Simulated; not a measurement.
Start from LiH in the rock salt structure (space group Fm-3m, No. 225; a = 4.0071 Å).

(Cell as relaxed with PBE.)

Levels (PAW): PBE (420 eV, no spin-orbit coupling); r2SCAN (500 eV, no spin-orbit coupling).

Each level relaxes its own structure.

```csv
base,PBE,r2SCAN
volume per atom,8.04 Å³,8.03 Å³
lattice parameter a,7.572 bohr,7.569 bohr
band gap,2.98 eV,3.63 eV
```

Now apply this change: every lattice vector is stretched by 3.85 %; the atoms relax in the strained cell.

```tsv
quantity	PBE	r2SCAN
pressure	-3.41 GPa	___
electron mass	0.13 mₑ along k, 1.0 mₑ across (at X)	___
band gap	3.06 eV	___
energy relative to the base (free energy F)	+11 meV/atom	___
shift of the gap caused by the change	+0.07 eV	___
```

**Question.** Predict the r2SCAN column.

**Answer.** 
- pressure, r2SCAN: -3.39 GPa
- electron mass, r2SCAN: 0.14 mₑ along k, 0.98 mₑ across (at X)
- band gap, r2SCAN: 3.69 eV
- energy relative to the base (free energy F), r2SCAN: +11 meV/atom
- shift of the gap caused by the change, r2SCAN: +0.06 eV

PBE's band gap lies 0.63 eV below r2SCAN's; the two agree on the energy relative to the base. Neither level is exact; r2SCAN is the comparison here, not a measurement.

Effective masses come from finite differences of ±0.01 Å⁻¹. Along k means along the line from Γ to the band edge. No phonon test of stability was made.
